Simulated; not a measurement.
Step 2 of the relaxation of O vacancy in beta Ga2O3, charge +2: positions (Å) and forces (eV/Å). Calculation: PBE, PAW (plane waves to 420 eV). 2×2×2 shifted k-points, no spin polarisation. The relaxation began from host sites, with small random moves.

```
119
Lattice="12.4550 0.0000 0.0019 0.0000 9.2503 0.0000 -2.7845 0.0000 11.4200" Properties=species:S:1:pos:R:3:forces:R:3 pbc="T T T"
Ga     0.0069     0.0001     4.5346   -0.3246    0.0461    0.4381
Ga     1.4992     1.6713     1.9300    0.0155    1.1218    0.8727
Ga     3.2775    -0.0333     3.9351    0.9409    0.5042    0.4204
Ga     4.8371     1.5810     1.1491    0.3105   -0.3798    0.2587
Ga     6.2440     1.5339     4.5361    0.0611    0.0359    0.1024
Ga     7.7699     0.0075     1.7949    0.0149   -0.0561   -0.0093
Ga     9.5275     1.5409     3.9236   -0.1992    0.0226    0.0145
Ga    11.0419    -0.0376     1.1692   -0.4394    0.6745    0.4425
O     -0.9749     1.5412     4.2304    0.2443    0.0762   -0.0344
O      1.4123    -0.0066     3.2051   -0.4092    0.0792   -1.0569
O      3.4292     1.5486     2.4428   -0.5072   -0.3452   -0.2195
O      2.9344     1.5433     5.0847   -0.0481   -0.1740   -0.3989
O      5.8232     0.0111     1.4742   -0.1597    0.4233   -0.0433
O      5.2397    -0.0029     4.2355   -0.2822   -0.0392   -0.0775
O      8.1198     1.5457     0.6261    0.0168   -0.0276   -0.0149
O      7.6102     1.5430     3.2193    0.0441   -0.0217    0.0391
O      9.6931     0.0008     2.4908    0.2310   -0.0340   -0.0825
O      9.1839     0.0014     5.0949    0.0856   -0.0224   -0.0543
O     12.0999     1.5126     1.4767    0.2296   -0.2562   -0.2454
Ga    -1.3966     0.0392    10.0829   -0.6571   -0.0907   -1.8009
Ga     0.1590     1.5636     7.4776    0.1059    0.1372   -0.0965
Ga     1.8953    -0.0331     9.6236    0.8967    0.7015   -0.2692
Ga     3.4307     1.5433     6.8807    0.0583   -0.0599    0.1517
Ga     4.8383     1.5407    10.2550    0.0849    0.1240   -0.0401
Ga     6.3658     0.0032     7.5059   -0.1819   -0.0922   -0.1999
Ga     8.1075     1.5495     9.6113   -0.4863    0.0248    0.0156
Ga     9.6573    -0.0018     6.8897   -0.1561    0.0209   -0.3060
O     -2.3786     1.5772     9.9368    0.5695   -0.6384    0.5764
O      0.4888     0.0000     6.3352    0.0096   -0.0513   -0.2035
O      0.0228     0.0100     8.9065   -0.6337   -0.0583    0.4712
O      2.0624     1.5394     8.2033   -0.0795   -0.0365    0.0209
O      1.5003     1.5358    10.8148   -0.2085   -0.2961   -0.2785
O      4.4219    -0.0035     7.1685   -0.0191    0.0554   -0.0142
O      3.8577     0.0022     9.9697   -0.4220   -0.1492   -0.0496
O      6.7223     1.5455     6.3383    0.0144   -0.1033   -0.0793
O      6.2016     1.5428     8.9268    0.1384   -0.0346    0.1725
O      8.2941    -0.0008     8.2116    0.1668    0.0192    0.1617
O      7.8235    -0.0016    10.8186    0.0116    0.0506   -0.4976
O     10.6570     1.5388     7.1883    0.1469   -0.0406    0.0939
Ga    -0.0059     3.1023     4.5570   -0.2785   -0.0404    0.3228
Ga     1.5451     4.6356     1.8073   -0.0006   -0.2539    0.0592
Ga     3.3123     3.0861     3.9303    0.3203    0.2243    0.5041
Ga     4.8263     4.6330     1.1775    0.2262    0.0883   -0.1450
Ga     6.2474     4.6216     4.5389   -0.0276    0.0804    0.1565
Ga     7.7712     3.0806     1.7981    0.0051    0.0844   -0.0424
Ga     9.5124     4.6312     3.9235   -0.1183   -0.0535    0.0383
Ga    11.0445     3.0807     1.1779   -0.0681   -0.0511   -0.0355
O     -1.0069     4.6288     4.2503    0.0856   -0.0166   -0.0486
O      1.8884     3.0740     0.6005   -0.0607   -0.2245    0.7075
O      1.3754     3.1472     3.2742    0.0876   -0.4777   -0.6024
O      3.4605     4.6192     2.4851   -0.2602    0.0744    0.0472
O      2.9442     4.6177     5.1031    0.0603    0.0146   -0.2546
O      5.8278     3.0923     1.4677   -0.0455    0.1188    0.0134
O      5.2501     3.0807     4.2357   -0.1978   -0.0862   -0.0611
O      8.1182     4.6269     0.6284    0.0112   -0.0163   -0.0438
O      7.6017     4.6267     3.2240    0.2003   -0.0070   -0.0688
O      9.6959     3.0774     2.4885    0.1374   -0.0354   -0.0024
O      9.1822     3.0840     5.0890    0.0441   -0.0589   -0.0670
O     12.0602     4.6194     1.4714    0.2026   -0.0641    0.0416
Ga    -1.3864     3.1383    10.2489    0.4828   -0.2479   -0.4644
Ga     0.1403     4.6251     7.5126    0.1082   -0.0552    0.0496
Ga     1.8953     3.0770     9.6199    0.1646    0.1326   -0.0315
Ga     3.4232     4.6200     6.8940    0.1961    0.0496    0.0658
Ga     4.8345     4.6206    10.2506    0.0676    0.1224    0.0760
Ga     6.3730     3.0782     7.5064   -0.1916    0.1522   -0.1190
Ga     8.1308     4.6242     9.6216   -0.2804    0.0931   -0.1094
Ga     9.6638     3.0821     6.8757   -0.1310    0.0954    0.0771
O     -2.3853     4.6356     9.9556    0.0836    0.5375    0.0777
O      0.5034     3.0991     6.3361   -0.0612   -0.0802   -0.0979
O     -0.0138     3.0848     8.9287   -0.2636   -0.0049    0.1826
O      2.0654     4.6202     8.2024   -0.1731    0.0348    0.1345
O      1.5453     4.6312    10.8045   -0.0910   -0.0301    0.0160
O      4.4230     3.0779     7.1750    0.0721    0.0378    0.0140
O      3.8386     3.0839     9.9678   -0.1930   -0.1644   -0.0103
O      6.7234     4.6256     6.3397    0.0125   -0.0617   -0.0665
O      6.2037     4.6299     8.9388    0.1580   -0.0320    0.0401
O      8.2978     3.0887     8.2052    0.1184   -0.1013    0.0667
O      7.8014     3.0858    10.8035    0.1118   -0.1743    0.0286
O     10.6547     4.6292     7.1881    0.1016   -0.1552    0.0202
Ga    -0.0134     6.1570     4.5633   -0.1783   -0.0746    0.2837
Ga     1.5042     7.6088     1.9303   -0.1713   -1.3354    1.0487
Ga     3.3070     6.1457     3.9311    0.3413   -0.2920    0.5701
Ga     4.8509     7.7428     1.1542    0.2347   -0.6325    0.1773
Ga     6.2495     7.7086     4.5348   -0.0003    0.0238    0.2014
Ga     7.7735     6.1708     1.7904   -0.0743   -0.0220   -0.0145
Ga     9.5188     7.7092     3.9177   -0.1551    0.0159    0.1032
Ga    11.0508     6.1466     1.1744   -0.2252    0.0831    0.0712
O     -0.9727     7.7101     4.2309    0.0982    0.0033   -0.0459
O      1.8776     6.1646     0.6349   -0.0136    0.6114    0.1970
O      1.3789     6.1066     3.2891    0.0947    0.5618   -0.7094
O      3.4167     7.7333     2.4552   -0.1747    0.1957   -0.5121
O      2.9444     7.7063     5.0889   -0.1522   -0.1643   -0.3344
O      5.8268     6.1721     1.4740   -0.3572    0.3517   -0.1038
O      5.2425     6.1698     4.2452   -0.1810   -0.0309   -0.0888
O      8.1253     7.7093     0.6273   -0.0148    0.0659   -0.0341
O      7.6052     7.7136     3.2227    0.1280    0.0011   -0.0645
O      9.6933     6.1786     2.4943    0.2365    0.0028   -0.1313
O      9.1773     6.1669     5.0920    0.0768    0.1021   -0.0031
O     12.0889     7.7292     1.4854    0.6346   -0.2951   -0.1377
Ga    -1.3746     6.1796    10.2597    0.3024   -0.5180   -0.4567
Ga     0.1469     7.6827     7.4763    0.1790   -0.0655   -0.1101
Ga     1.9047     6.1608     9.6319    0.1348   -0.1228   -0.1698
Ga     3.4266     7.7077     6.8808    0.2593   -0.1304    0.2593
Ga     4.8520     7.7033    10.2496   -0.0677    0.0539    0.1009
Ga     6.3697     6.1637     7.4988   -0.1196    0.0039   -0.0391
Ga     8.1122     7.7131     9.6121   -0.5506   -0.1088   -0.0528
Ga     9.6634     6.1605     6.8851   -0.2671    0.0307   -0.0754
O     -2.3695     7.7241     9.9852    0.6219    0.7796    0.4871
O      0.5078     6.1495     6.3379   -0.0648    0.1169   -0.0748
O     -0.0062     6.1733     8.9257   -0.3583    0.0943    0.3706
O      2.0622     7.7099     8.1973   -0.1357   -0.0201    0.0511
O      1.5175     7.7534    10.7939   -0.3308   -0.3440    0.4260
O      4.4281     6.1630     7.1815   -0.1637    0.0861   -0.0545
O      3.8345     6.1714     9.9706   -0.0716    0.0233    0.0192
O      6.7260     7.7036     6.3380   -0.0154    0.1138   -0.0376
O      6.1977     7.7142     8.9330    0.2883    0.0121    0.0105
O      8.2984     6.1755     8.2095    0.1030    0.0596    0.1138
O      7.8051     6.1729    10.8055    0.1280    0.1424   -0.0308
O     10.6523     7.7064     7.1924    0.1823    0.0632    0.1430
```

The cell's energy here lies 1.19 eV above the relaxed end, reached after 8 steps.
